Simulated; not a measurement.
Levels about the gap of amorphous Si$_{120}$O$_{60}$ (180 atoms in a cell of 3421 Å³, 2.10 g/cm³; zone centre alone, so wide bands show as single levels with stretches between that a denser mesh fills), at the geometry that PBE relaxed, where it gives -1.6 GPa on a denser mesh. The participation number counts the atoms over which a state spreads; weights are charges in smoothed Voronoi cells. The levels come from a single point, so bond lengths are those of that geometry. Method of the levels: PBE, scalar-relativistic without spin-orbit coupling. Sampling: the zone centre alone; Fermi-Dirac width 0.02 eV; no spin polarisation. The usual formal charges leave 360 electrons over, so the level spacing at the Fermi energy parts defect or band states and needn't be the band gap. At PBE the levels at the filled edge of the gap are localised (band-tail or defect states). The spacing, 0.35 eV, is a value of this cell at the zone centre alone.

The cell was made by melting and quenching with the CHGNet potential and then relaxed with DFT. O atoms were pushed apart under 1.9 Å during the dynamics, to hinder bonds among them. The hot cell started wider than the set density and was brought back towards it in steps. It is the lowest in DFT energy of 8 quenches. It is a model cell: composition and starting density were chosen by hand, and all elements were melted together. No dispersion term was used. Its density started from a set value of 2.10 and ended at 2.10 g/cm³. Cooling (nominally 290 K/ps over its main leg) ran many orders faster than in experiment, which tends to leave more defects and strain. Values belong to this one cell and scatter from quench to quench. The volume was held where the preparation left it and the shape relaxed, at a PBE pressure of -1.6 GPa (tension). Stress components on the final sampling reach 1.6 GPa. On a 2×2×2 Γ-centred mesh force components of up to 0.13 eV/Å stay, since the relaxation ran on the zone centre alone.

| E - E(highest filled), eV | filling | participation number | largest on | weight Si | weight O |
|---|---|---|---|---|---|
| -0.61 | filled | 47.2 | Si, 4 neighbours | 0.91 | 0.09 |
| -0.51 | filled | 34.4 | Si, 2 neighbours | 0.90 | 0.10 |
| -0.45 | filled | 39.9 | Si, 2 neighbours | 0.91 | 0.09 |
| -0.29 | filled | 48.4 | Si, 2 neighbours | 0.93 | 0.07 |
| -0.19 | filled | 46.5 | Si, 3 neighbours | 0.92 | 0.08 |
| -0.10 | filled | 18.5 | Si, 3 neighbours | 0.90 | 0.10 |
| 0.00 | filled | 31.4 | Si, 4 neighbours | 0.94 | 0.06 |
| 0.35 | empty | 38.5 | Si, 4 neighbours | 0.91 | 0.09 |
| 0.40 | empty | 30.2 | Si, 4 neighbours | 0.93 | 0.07 |
| 0.53 | empty | 16.5 | Si, 3 neighbours | 0.86 | 0.14 |
| 0.61 | empty | 20.2 | Si, 2 neighbours | 0.91 | 0.09 |
| 0.77 | empty | 61.4 | Si, 3 neighbours | 0.92 | 0.08 |
| 0.78 | empty | 40.0 | Si, 4 neighbours | 0.89 | 0.11 |
| 0.85 | empty | 71.9 | Si, 2 neighbours | 0.91 | 0.09 |

Most localised among these is the empty level at +0.53 eV, on a Si atom, which has 3 neighbours (Si 2.22 Å, Si 2.31 Å, Si 2.33 Å).
